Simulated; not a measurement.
System: interstitial H in 3C silicon carbide (charge state +1). These are PBE, PAW (plane waves to 420 eV) values and carry that method's errors.

Settings: 64 host sites, the relaxed PBE lattice, a 2×2×2 k-point mesh shifted by half a step, smearing 0.01 eV, spin-restricted, no image-charge correction. Static, classical nuclei. The charge state is imposed; whether it is stable for some Fermi level was not computed. Sites that were not tried may lie lower.

Barriers: single points on a 3×3×3 k-point mesh shifted by half a step at the bands' geometries.

The step: H moves alone to another site; the atom moves 1.90 Å along (0.00, -0.31, -0.31) of the unit cell; the moving atom starts with neighbours C at 1.12; 2 Si at 1.97, Si at 2.00 Å and ends with C at 1.12; 2 Si at 1.97, Si at 2.00 Å.

### Question
What barrier for this step does PBE, PAW give?

### Answer
0.13 eV, the same both ways. H stays bonded to the same C and turns about it, so this step alone does not carry it through the crystal. At the saddle the moving atom has neighbours C at 1.11; Si at 1.72, Si at 1.76 Å. The saddle point's order was not checked, and it lies on a symmetry element of the cell, where a band can be held.
